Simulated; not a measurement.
A structure of TiSe2 on TiSe2 on TiSe2 on TiSe2 on TiSe2 (TiSe2 octahedral (1T); facing Se atop Se, which symmetry holds and which is mostly a maximum against sliding) off equilibrium:

```yaml
crystal:
  lattice:
    - [3.48297, 0.00000, 0.00000]
    - [-1.74149, 3.01634, 0.00000]
    - [0.00000, 0.00000, 45.90000]
  atoms:
    - { symbol: Se, position: [0.66667, 0.33333, 0.19608] }
    - { symbol: Ti, position: [0.00000, 0.00000, 0.22985] }
    - { symbol: Se, position: [0.33333, 0.66667, 0.26362] }
    - { symbol: Se, position: [0.33333, 0.66667, 0.33115] }
    - { symbol: Ti, position: [0.66667, 0.33333, 0.36492] }
    - { symbol: Se, position: [0.00000, 0.00000, 0.39869] }
    - { symbol: Se, position: [0.00000, 0.00000, 0.46623] }
    - { symbol: Ti, position: [0.33333, 0.66667, 0.50000] }
    - { symbol: Se, position: [0.66667, 0.33333, 0.53377] }
    - { symbol: Se, position: [0.66667, 0.33333, 0.60131] }
    - { symbol: Ti, position: [0.00000, 0.00000, 0.63508] }
    - { symbol: Se, position: [0.33333, 0.66667, 0.66885] }
    - { symbol: Se, position: [0.33333, 0.66667, 0.73638] }
    - { symbol: Ti, position: [0.66667, 0.33333, 0.77015] }
    - { symbol: Se, position: [0.00000, 0.00000, 0.80392] }
```

All values below come from PBE+D3(BJ) (plane waves to 420 eV, PAW). Spin–orbit coupling is left out; the runs are not spin-polarised. Its k-point mesh 12×12×1, Fermi–Dirac width 0.05 eV. A dipole correction is on.

### Question
What forces act on the atoms (eV/Å, in the order given)?

### Answer
| atom | Fx | Fy | Fz |
|---|---|---|---|
| Se1 | 0.000 | 0.000 | -0.165 |
| Ti2 | 0.000 | 0.000 | 0.150 |
| Se3 | 0.000 | 0.000 | -0.216 |
| Se4 | 0.000 | 0.000 | 0.247 |
| Ti5 | 0.000 | 0.000 | -0.022 |
| Se6 | 0.000 | 0.000 | -0.191 |
| Se7 | 0.000 | 0.000 | 0.212 |
| Ti8 | 0.000 | 0.000 | 0.000 |
| Se9 | 0.000 | 0.000 | -0.212 |
| Se10 | 0.000 | 0.000 | 0.191 |
| Ti11 | 0.000 | 0.000 | 0.022 |
| Se12 | 0.000 | 0.000 | -0.247 |
| Se13 | 0.000 | 0.000 | 0.216 |
| Ti14 | 0.000 | 0.000 | -0.150 |
| Se15 | 0.000 | 0.000 | 0.165 |
